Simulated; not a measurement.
The starting structures come from a database of crystals and need not be the phases stable at ambient conditions.

By PBEsol, the system below comes out a metal.

Crystal: TiCo (Pm-3m, CsCl type, not sure to be the ambient phase, 2 atoms a cell, 13.3 Å³ an atom, -8 GPa at this level); planes in its conventional cell. The ferromagnetic order is imposed.

Computed with PBEsol (plane waves, PAW).

G/A = (e²/h) × open channels of both spins per area, as a mean over 0.1 eV about the Fermi level, without spin-orbit coupling, for the cells as given.

```tsv
plane	area (Å²)	G/A (10¹⁵ S/m²)
(111)	15.4	1.0
(110)	12.6	___
(001)	8.9	___
```

Question: Complete the blanks.

Answer: 
- (110), G/A (10¹⁵ S/m²): 0.98
- (001), G/A (10¹⁵ S/m²): 0.93
